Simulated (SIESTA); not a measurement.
## Several settings converged on a (111) slab of Ge (cut from a parent of space group no. 227; 4 atoms in the cell)

```yaml
crystal:
  lattice:
    - [4.02081, 0.00000, 0.00000]
    - [2.01041, 3.48213, 0.00000]
    - [0.00000, 0.00000, 19.74521]
  atoms:
    - { symbol: Ge, position: [0.25000, 0.25000, 0.35452] }
    - { symbol: Ge, position: [0.25000, 0.25000, 0.47922] }
    - { symbol: Ge, position: [0.58333, 0.58333, 0.52079] }
    - { symbol: Ge, position: [0.58333, 0.58333, 0.64548] }
```

Base method: GGA PBE, numerical atomic orbitals DZP, PseudoDojo PBE standard norm-conserving potentials (rewritten from UPF to PSML) in SIESTA.

Base settings: XC.functional = GGA; XC.authors = PBE; potentials = PseudoDojo PBE standard; PAO.BasisSize = DZP; PAO.EnergyShift = 0.01 Ry; MeshCutoff = 300 Ry; kgrid.MonkhorstPack = 7 7 1; OccupationFunction = FD; ElectronicTemperature = 116.05 K; MaxSCFIterations = 150.

Core times come from one kind of shared machine, to one figure; runs under 30 s give none.

**The vacuum**

The k-mesh stays at the base's, so the ladder's end is converged at best in this setting alone.

Only quantities that move along the ladder and can be compared are tabulated; forces are left out, as grid noise moves with the cell. Such noise can also make up the differences in free energy below 1 meV/atom.

```tsv
vacuum between outermost atoms (Å)	free energy less the last step's (meV/atom)
3.0	-148.66
4.0	-74.18
5.0	-21.38
7.0	0.54
10.0	0.63
14.0	0.19
20.0	-0.33
30.0	0.00
```

Smallest vacuum between outermost atoms (Å) that holds the free energy within 1 meV/atom of the last step, with all finer ones: 7.0; the step before is off by 21 meV/atom.

**The cutoff of the real-space grid**

The k-mesh stays at the base's, so the ladder's end is converged at best in this setting alone.

Only quantities that move along the ladder and can be compared are tabulated.

| MeshCutoff | free energy less the last step's (meV/atom) | largest difference of a force vector from the last step's (eV/Å) | core time / last (rough) |
|---|---|---|---|
| 150 Ry (160 Ry used) | -46.51 | 0.028 | – |
| 180 Ry (181 Ry used) | -41.53 | 0.021 | – |
| 210 Ry (230 Ry used) | -26.44 | 0.005 | – |
| 255 Ry (261 Ry used) | -13.78 | 0.002 | – |
| 300 Ry (331 Ry used) | -6.80 | 0.003 | 0.4 |
| 360 Ry (365 Ry used) | -5.91 | 0.003 | – |
| 450 Ry (465 Ry used) | -1.52 | 0.002 | 0.5 |
| 600 Ry (638 Ry used) | 0.00 | 0.000 | 1 |

Coarsest MeshCutoff that holds the free energy within 5 meV/atom of the last step, with all finer ones: 450 Ry (465 Ry used); the step before is off by 5.9 meV/atom.

Coarsest MeshCutoff that holds the forces within 0.01 eV/Å of the last step, with all finer ones: 210 Ry (230 Ry used); the step before is off by 0.021 eV/Å.

On the base run: the starting cell has typed, rounded lattice constants, without a prior relaxation at this level. The slab is cut from that crystal, and its faces are unrelaxed. The cut leaves each outermost atom with one bond and three broken ones, unlike the usual (111) face, where one bond per surface atom is broken. Its lattice was rescaled by up to half a per cent. Spin polarisation is off, though cut faces can carry moments; the slab shows no gap. Values carry the incompleteness of an atom-centred basis.
